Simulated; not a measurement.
Take C in the diamond structure (space group Fd-3m, No. 227) as the base.

```
C
1.0
    0.00000     1.78579     1.78579
    1.78579     0.00000     1.78579
    1.78579     1.78579     0.00000
C
2
Direct
  0.00000   0.00000   0.00000
  0.25000   0.25000   0.25000
```

Cartesian axes are those of the cell as printed.

All numbers come from plane-wave PAW DFT at the PBE level (unnamed code 420 eV), spin-orbit coupling left out.

Strains are applied to the cell and any free atomic positions relax.

One change was made to it. Results:

```csv
quantity,base,after
smallest direct gap,5.58 eV,5.43 eV
shortest interatomic distance,1.547 Å,1.541 Å
band gap,4.13 eV,3.89 eV
"valence-band top at Γ (three highest levels, from the VBM)","0.00, 0.00, 0.00 eV","0.00, -0.15, -0.15 eV"
```

Problem. Which change produced these results?
A. uniaxial strain ε_zz = −1.00 %
B. uniaxial strain ε_zz = +0.50 %
C. uniaxial strain ε_zz = +2.00 %
D. uniaxial strain ε_zz = −2.50 %
E. uniaxial strain ε_zz = −3.00 %

Solution. A, uniaxial strain ε_zz = −1.00 %. For comparison, the band gap in the other runs: uniaxial strain ε_zz = +0.50 % gives 4.06 eV; uniaxial strain ε_zz = +2.00 % gives 3.84 eV; uniaxial strain ε_zz = −2.50 % gives 3.53 eV; uniaxial strain ε_zz = −3.00 % gives 3.40 eV.

No phonon test of stability was made.
